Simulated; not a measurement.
## By hand: formation energy of the neutral H_i + Mg_B in BN (zinc blende, F-43m)

Consider the formation energy of the neutral H_i + Mg_B in BN (zinc blende, F-43m). Reaction: Mg (hcp) + 63 BN (zinc blende) + 1/2 H2 (gas) + 1/2 N2 (gas) → cell A.

A: a supercell of 128 sites of BN (zinc blende, F-43m) with Mg on a B site (4 N at 1.83–1.84 Å); H off the lattice sites (1 N at 1.00 Å); the closest two of these centres are 2.8 Å apart; spin state with PBE: run without spin.

The program with PAW potentials; structures come from PBE relaxations, nuclei static, no net charge. The program runs with its default PAW set. Larger cells are relaxed from a start prepared with the learned potential CHGNet, on a coarser mesh till forces fall under 0.03 eV/Å, which some starts already meet. A dispersion term (D3(BJ), or D4 for r2SCAN) was computed beside these levels and is taken off wherever the name lacks it. Mesh and cell size may move defect energies by 0.1 eV or more. The value holds for the reservoirs listed; other chemical potentials shift it. Cell A has symmetry R3m and got no random move, so less symmetric positions, which may lie lower, weren't tried.

Total energies of the cells in eV, at zero smearing width. They compare only within one column; the weights balance every element.

| cell | atoms | weight | PBE |
|---|---|---|---|
| A: BN:H_i + Mg_B | 129 | +1 | -36481.87213 |
| Mg (hcp) | 2 | −1/2 | -3847.60604 |
| BN (zinc blende) | 128 | −63/64 | -34705.64414 |
| H2 (gas) | 2 | −1/2 | -31.74439 |
| N2 (gas) | 2 | −1/2 | -768.02626 |

PBE: (-36481.87213) − 1/2 × (-3847.60604) − 63/64 × (-34705.64414) − 1/2 × (-31.74439) − 1/2 × (-768.02626) = 5.185 eV.

What follows from the PBE value: The value above is the N-rich limit, with N2 (gas) as reservoir. The host forms with -1.17 eV/atom at this level, so before it gives way to its other element Δμ(N) can go down to -1.17 × 2 = -2.34 eV (other compounds may narrow the range). The defect takes up 1 N, so the N-poor limit is 5.18 − 1 × (-2.34) = 7.52 eV.
